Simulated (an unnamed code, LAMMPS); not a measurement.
**Σ65 (740) [001] symmetric tilt, annealed from start 1, in Si (diamond structure)**

Cell 44.10 × 16.41 × 26.11 Å, Si924, 924 atoms. Prepared with modified Tersoff potential of Kumagai et al. (Si.tersoff.mod) (LAMMPS): 40 ps at 1250 K, cooling over 40 ps and minimisation with the cell free along the normal, at the potential's lattice parameter; then scaled to the PBE one. 

Computed with PBE, support functions at accuracy medium on the grid of 420 eV (PAW; the unnamed code).

Basis: localised support functions (accuracy medium) on a full density matrix. k-points: zone centre alone; occupations: Fermi-Dirac, 0.020 eV; spin polarisation not allowed. Spin-orbit coupling is left out.

Geometry partly relaxed: the largest remaining force component is 1.164 eV/Å.

```
Item                                                                                                                                                Value
--------------------------------------------------------------------------------------  -----------------------------------------------------------------
energy over the perfect crystal(s), per atom                                                                                                  92 meV/atom
boundary energy (mean of two; the reference samples k-space alike but not identically)                                                          0.94 J/m²
electronic character of the cell                                                                                         no gap resolved at this smearing
coordination (neighbours within 2.819 Å)                                                                        0.8 % 3-fold, 96.3 % 4-fold, 2.9 % 5-fold
Si-Si bonds, mean ± spread                                                                                                                2.380 ± 0.051 Å
bond angles, mean ± spread                                                                                                                  108.9° ± 8.8°
pressure                                                                                                                                        -0.20 GPa
cost of the final run                                                                   about 80 core-minutes (a rough figure), 14 SCF iterations, 19 GiB
```
